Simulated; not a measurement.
Start of a relaxation of GeS (GeS type start, 72-atom cell) (held in this type by symmetry, stable or not):

```yaml
crystal:
  lattice:
    - [10.60000, 0.00000, 0.00000]
    - [0.00000, 11.01000, 0.00000]
    - [0.00000, 0.00000, 13.05000]
  atoms:
    - { symbol: Ge, position: [0.88000, 0.25000, 0.29333] }
    - { symbol: Ge, position: [0.88000, 0.25000, 0.62667] }
    - { symbol: Ge, position: [0.88000, 0.25000, 0.96000] }
    - { symbol: Ge, position: [0.88000, 0.58333, 0.29333] }
    - { symbol: Ge, position: [0.88000, 0.58333, 0.62667] }
    - { symbol: Ge, position: [0.88000, 0.58333, 0.96000] }
    - { symbol: Ge, position: [0.88000, 0.91667, 0.29333] }
    - { symbol: Ge, position: [0.88000, 0.91667, 0.62667] }
    - { symbol: Ge, position: [0.88000, 0.91667, 0.96000] }
    - { symbol: Ge, position: [0.38000, 0.25000, 0.20667] }
    - { symbol: Ge, position: [0.38000, 0.25000, 0.54000] }
    - { symbol: Ge, position: [0.38000, 0.25000, 0.87333] }
    - { symbol: Ge, position: [0.38000, 0.58333, 0.20667] }
    - { symbol: Ge, position: [0.38000, 0.58333, 0.54000] }
    - { symbol: Ge, position: [0.38000, 0.58333, 0.87333] }
    - { symbol: Ge, position: [0.38000, 0.91667, 0.20667] }
    - { symbol: Ge, position: [0.38000, 0.91667, 0.54000] }
    - { symbol: Ge, position: [0.38000, 0.91667, 0.87333] }
    - { symbol: Ge, position: [0.62000, 0.08333, 0.12667] }
    - { symbol: Ge, position: [0.62000, 0.08333, 0.46000] }
    - { symbol: Ge, position: [0.62000, 0.08333, 0.79333] }
    - { symbol: Ge, position: [0.62000, 0.41667, 0.12667] }
    - { symbol: Ge, position: [0.62000, 0.41667, 0.46000] }
    - { symbol: Ge, position: [0.62000, 0.41667, 0.79333] }
    - { symbol: Ge, position: [0.62000, 0.75000, 0.12667] }
    - { symbol: Ge, position: [0.62000, 0.75000, 0.46000] }
    - { symbol: Ge, position: [0.62000, 0.75000, 0.79333] }
    - { symbol: Ge, position: [0.12000, 0.08333, 0.04000] }
    - { symbol: Ge, position: [0.12000, 0.08333, 0.37333] }
    - { symbol: Ge, position: [0.12000, 0.08333, 0.70667] }
    - { symbol: Ge, position: [0.12000, 0.41667, 0.04000] }
    - { symbol: Ge, position: [0.12000, 0.41667, 0.37333] }
    - { symbol: Ge, position: [0.12000, 0.41667, 0.70667] }
    - { symbol: Ge, position: [0.12000, 0.75000, 0.04000] }
    - { symbol: Ge, position: [0.12000, 0.75000, 0.37333] }
    - { symbol: Ge, position: [0.12000, 0.75000, 0.70667] }
    - { symbol: S, position: [0.14800, 0.25000, 0.17333] }
    - { symbol: S, position: [0.14800, 0.25000, 0.50667] }
    - { symbol: S, position: [0.14800, 0.25000, 0.84000] }
    - { symbol: S, position: [0.14800, 0.58333, 0.17333] }
    - { symbol: S, position: [0.14800, 0.58333, 0.50667] }
    - { symbol: S, position: [0.14800, 0.58333, 0.84000] }
    - { symbol: S, position: [0.14800, 0.91667, 0.17333] }
    - { symbol: S, position: [0.14800, 0.91667, 0.50667] }
    - { symbol: S, position: [0.14800, 0.91667, 0.84000] }
    - { symbol: S, position: [0.64800, 0.25000, 0.32667] }
    - { symbol: S, position: [0.64800, 0.25000, 0.66000] }
    - { symbol: S, position: [0.64800, 0.25000, 0.99333] }
    - { symbol: S, position: [0.64800, 0.58333, 0.32667] }
    - { symbol: S, position: [0.64800, 0.58333, 0.66000] }
    - { symbol: S, position: [0.64800, 0.58333, 0.99333] }
    - { symbol: S, position: [0.64800, 0.91667, 0.32667] }
    - { symbol: S, position: [0.64800, 0.91667, 0.66000] }
    - { symbol: S, position: [0.64800, 0.91667, 0.99333] }
    - { symbol: S, position: [0.35200, 0.08333, 0.00667] }
    - { symbol: S, position: [0.35200, 0.08333, 0.34000] }
    - { symbol: S, position: [0.35200, 0.08333, 0.67333] }
    - { symbol: S, position: [0.35200, 0.41667, 0.00667] }
    - { symbol: S, position: [0.35200, 0.41667, 0.34000] }
    - { symbol: S, position: [0.35200, 0.41667, 0.67333] }
    - { symbol: S, position: [0.35200, 0.75000, 0.00667] }
    - { symbol: S, position: [0.35200, 0.75000, 0.34000] }
    - { symbol: S, position: [0.35200, 0.75000, 0.67333] }
    - { symbol: S, position: [0.85200, 0.08333, 0.16000] }
    - { symbol: S, position: [0.85200, 0.08333, 0.49333] }
    - { symbol: S, position: [0.85200, 0.08333, 0.82667] }
    - { symbol: S, position: [0.85200, 0.41667, 0.16000] }
    - { symbol: S, position: [0.85200, 0.41667, 0.49333] }
    - { symbol: S, position: [0.85200, 0.41667, 0.82667] }
    - { symbol: S, position: [0.85200, 0.75000, 0.16000] }
    - { symbol: S, position: [0.85200, 0.75000, 0.49333] }
    - { symbol: S, position: [0.85200, 0.75000, 0.82667] }
```

These are PBE+D3(BJ) (plane waves to 420 eV, PAW) values and carry that method's errors. No spin–orbit coupling; the geometry lies near a switch of the D3 term's coordination numbers. Its k-point mesh 2×2×2, Fermi–Dirac width 0.01 eV.

Held fixed: nothing of the cell; free forces relaxed under 0.03 eV/Å.

Task: What does it relax into, and how much energy is released?

Result: The energy falls by 2.002 eV, and the end has space group Pnma, which the start had and the run cannot lower.

```yaml
crystal:
  lattice:
    - [10.67346, 0.00000, 0.00000]
    - [0.00000, 11.06682, 0.00000]
    - [0.00000, 0.00000, 13.03166]
  atoms:
    - { symbol: Ge, position: [0.87516, 0.25000, 0.28950] }
    - { symbol: Ge, position: [0.87516, 0.25000, 0.62283] }
    - { symbol: Ge, position: [0.87516, 0.25000, 0.95616] }
    - { symbol: Ge, position: [0.87516, 0.58333, 0.28950] }
    - { symbol: Ge, position: [0.87516, 0.58333, 0.62283] }
    - { symbol: Ge, position: [0.87516, 0.58333, 0.95616] }
    - { symbol: Ge, position: [0.87516, 0.91667, 0.28950] }
    - { symbol: Ge, position: [0.87516, 0.91667, 0.62283] }
    - { symbol: Ge, position: [0.87516, 0.91667, 0.95616] }
    - { symbol: Ge, position: [0.37516, 0.25000, 0.21050] }
    - { symbol: Ge, position: [0.37516, 0.25000, 0.54384] }
    - { symbol: Ge, position: [0.37516, 0.25000, 0.87717] }
    - { symbol: Ge, position: [0.37516, 0.58333, 0.21050] }
    - { symbol: Ge, position: [0.37516, 0.58333, 0.54384] }
    - { symbol: Ge, position: [0.37516, 0.58333, 0.87717] }
    - { symbol: Ge, position: [0.37516, 0.91667, 0.21050] }
    - { symbol: Ge, position: [0.37516, 0.91667, 0.54384] }
    - { symbol: Ge, position: [0.37516, 0.91667, 0.87717] }
    - { symbol: Ge, position: [0.62484, 0.08333, 0.12283] }
    - { symbol: Ge, position: [0.62484, 0.08333, 0.45616] }
    - { symbol: Ge, position: [0.62484, 0.08333, 0.78950] }
    - { symbol: Ge, position: [0.62484, 0.41667, 0.12283] }
    - { symbol: Ge, position: [0.62484, 0.41667, 0.45616] }
    - { symbol: Ge, position: [0.62484, 0.41667, 0.78950] }
    - { symbol: Ge, position: [0.62484, 0.75000, 0.12283] }
    - { symbol: Ge, position: [0.62484, 0.75000, 0.45616] }
    - { symbol: Ge, position: [0.62484, 0.75000, 0.78950] }
    - { symbol: Ge, position: [0.12484, 0.08333, 0.04384] }
    - { symbol: Ge, position: [0.12484, 0.08333, 0.37717] }
    - { symbol: Ge, position: [0.12484, 0.08333, 0.71050] }
    - { symbol: Ge, position: [0.12484, 0.41667, 0.04384] }
    - { symbol: Ge, position: [0.12484, 0.41667, 0.37717] }
    - { symbol: Ge, position: [0.12484, 0.41667, 0.71050] }
    - { symbol: Ge, position: [0.12484, 0.75000, 0.04384] }
    - { symbol: Ge, position: [0.12484, 0.75000, 0.37717] }
    - { symbol: Ge, position: [0.12484, 0.75000, 0.71050] }
    - { symbol: S, position: [0.15120, 0.25000, 0.16724] }
    - { symbol: S, position: [0.15120, 0.25000, 0.50057] }
    - { symbol: S, position: [0.15120, 0.25000, 0.83391] }
    - { symbol: S, position: [0.15120, 0.58333, 0.16724] }
    - { symbol: S, position: [0.15120, 0.58333, 0.50057] }
    - { symbol: S, position: [0.15120, 0.58333, 0.83391] }
    - { symbol: S, position: [0.15120, 0.91667, 0.16724] }
    - { symbol: S, position: [0.15120, 0.91667, 0.50057] }
    - { symbol: S, position: [0.15120, 0.91667, 0.83391] }
    - { symbol: S, position: [0.65120, 0.25000, 0.33276] }
    - { symbol: S, position: [0.65120, 0.25000, 0.66609] }
    - { symbol: S, position: [0.65120, 0.25000, 0.99943] }
    - { symbol: S, position: [0.65120, 0.58333, 0.33276] }
    - { symbol: S, position: [0.65120, 0.58333, 0.66609] }
    - { symbol: S, position: [0.65120, 0.58333, 0.99943] }
    - { symbol: S, position: [0.65120, 0.91667, 0.33276] }
    - { symbol: S, position: [0.65120, 0.91667, 0.66609] }
    - { symbol: S, position: [0.65120, 0.91667, 0.99943] }
    - { symbol: S, position: [0.34880, 0.08333, 0.00057] }
    - { symbol: S, position: [0.34880, 0.08333, 0.33391] }
    - { symbol: S, position: [0.34880, 0.08333, 0.66724] }
    - { symbol: S, position: [0.34880, 0.41667, 0.00057] }
    - { symbol: S, position: [0.34880, 0.41667, 0.33391] }
    - { symbol: S, position: [0.34880, 0.41667, 0.66724] }
    - { symbol: S, position: [0.34880, 0.75000, 0.00057] }
    - { symbol: S, position: [0.34880, 0.75000, 0.33391] }
    - { symbol: S, position: [0.34880, 0.75000, 0.66724] }
    - { symbol: S, position: [0.84880, 0.08333, 0.16609] }
    - { symbol: S, position: [0.84880, 0.08333, 0.49943] }
    - { symbol: S, position: [0.84880, 0.08333, 0.83276] }
    - { symbol: S, position: [0.84880, 0.41667, 0.16609] }
    - { symbol: S, position: [0.84880, 0.41667, 0.49943] }
    - { symbol: S, position: [0.84880, 0.41667, 0.83276] }
    - { symbol: S, position: [0.84880, 0.75000, 0.16609] }
    - { symbol: S, position: [0.84880, 0.75000, 0.49943] }
    - { symbol: S, position: [0.84880, 0.75000, 0.83276] }
```
